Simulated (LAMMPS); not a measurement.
Consider a symmetric tilt boundary about [11-2] in Cu (fcc), boundary plane (5-12) of one grain on (-152) of the other (0 K).

Method: classical force field (static), pair style eam/alloy, file Cu_mishin1.eam.alloy (LAMMPS).

```yaml
boundary energy (lowest found): 0.721 J/m²
excess_volume: 0.25 Å
"Σ": 5
rotation_about_the_axis: 101.5 °
disorientation (full cubic symmetry): 36.87 °
largest_excess_energy_of_an_atom: 0.19 eV
lattice constant at 0 K: 3.615 Å
cost: very roughly 40 core-seconds
```

Potential: file Cu_mishin1.eam.alloy of the LAMMPS distribution; its header cites Mishin, Phys Rev B, 63, 224106 (2001).
